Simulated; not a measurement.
**By hand: energy of the planar defects of cell A: its excess over the perfect crystal divided by two times its cross-section, so a mean of the two**

This concerns the energy of the planar defects of cell A: its excess over the perfect crystal divided by two times its cross-section, so a mean of the two. Reaction: 14 Cu (fcc) → cell A.

A: a periodic cell of Cu (fcc, Fm-3m) with two planar defects parallel to (111) (coherent twin boundary), composition Cu14, 5.7 Å² in cross-section and 29.4 Å long, its in-plane vectors held at the host's; spin state with PBE: run without spin.

The program with PAW potentials; structures come from PBE relaxations, nuclei static, no net charge. The program runs with its default PAW set. A dispersion term (D3(BJ), or D4 for r2SCAN) was computed beside these levels and is taken off wherever the name lacks it. The meshes may leave some tens of mJ/m² unsettled. Cell A has symmetry R-3m within 0.02 Å and got no random move, so less symmetric positions, which may lie lower, weren't tried. Values are rounded to 10 mJ/m².

Total energies of the cells in eV, at zero smearing width. They compare only within one column; the weights balance every element.

```csv
cell,atoms,weight,PBE
A: Cu cell with planar defects on (111),14,+1,-92752.41651
Cu (fcc),1,−14,-6625.17365
```

PBE: (-92752.41651) − 14 × (-6625.17365) = 0.0146 eV; dividing by 2 × 5.705 Å² and converting at 16.022 J/m² per eV/Å² gives about 20 mJ/m².
